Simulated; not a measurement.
The parent structure is BP in the zinc blende structure (space group F-43m, No. 216; a = 4.5483 Å). Axes: x, y, z lie along the cube axes.

The values are results of PBE, no spin-orbit coupling, earlier PAW set, not measurements.

A first run, uniaxial strain ε_zz = −1.63 %, gives secant values C11 ≈ 350 GPa and C12 ≈ 80 GPa from its stress. A second run applies uniaxial stress, 2 GPa tension along z.

Task: What does linear elasticity predict for Young's modulus in the second run, and what does the run give?

Result: Linear elasticity: (C11 − C12)(C11 + 2 C12)/(C11 + C12) = 320 GPa. The run gives 310 GPa; any difference comes from nonlinear terms at these strains and numerical noise.

Stability under load was not tested beyond the relaxation.
